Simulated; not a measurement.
**A computed series for CoSi: response to strain**

Base system: CoSi (space group P2_13, No. 198; non-magnetic).

```
CoSi
1.0
    4.43073     0.00000     0.00000
    0.00000     4.43073     0.00000
    0.00000     0.00000     4.43073
Co Si
4 4
Direct
  0.14501   0.14501   0.14501
  0.64501   0.35499   0.85499
  0.85499   0.64501   0.35499
  0.35499   0.85499   0.64501
  0.84319   0.84319   0.84319
  0.34319   0.65681   0.15681
  0.15681   0.34319   0.65681
  0.65681   0.15681   0.34319
```

Cartesian axes are those of the cell as printed.

Strains are applied to the cell and any free atomic positions relax; under biaxial strain the out-of-plane vector relaxes too; under stress the whole cell relaxes.

Calculations: plane-wave PAW DFT at the PBE level (unnamed code 420 eV), no spin-orbit coupling.

Notes on the quantities. energy relative to the base: free energy F.

```csv
change,energy relative to the base,space group,volume per atom
base,0 meV/atom,P2_13 (No. 198),10.87 Å³
"biaxial strain −2.13 %, plane normal [110], relaxed out of plane",+13 meV/atom,P2_1 (No. 4),10.59 Å³
isotropic strain +0.56 %,+2.1 meV/atom,P2_13 (No. 198),11.06 Å³
uniaxial strain ε_xx = +5.17 %,+27 meV/atom,P2_12_12_1 (No. 19),11.43 Å³
"uniaxial stress, 5 GPa compression along x",(withheld),P2_12_12_1 (No. 19),(withheld)
```

**Question.** Some entries are withheld; estimate them.

**Answer.** 
- uniaxial stress, 5 GPa compression along x, energy relative to the base: +2.7 meV/atom
- uniaxial stress, 5 GPa compression along x, volume per atom: 10.80 Å³

Beyond what the load breaks, stability against distortions was not tested. Seeded moments were not kept for the base. The final runs are not spin-polarised.
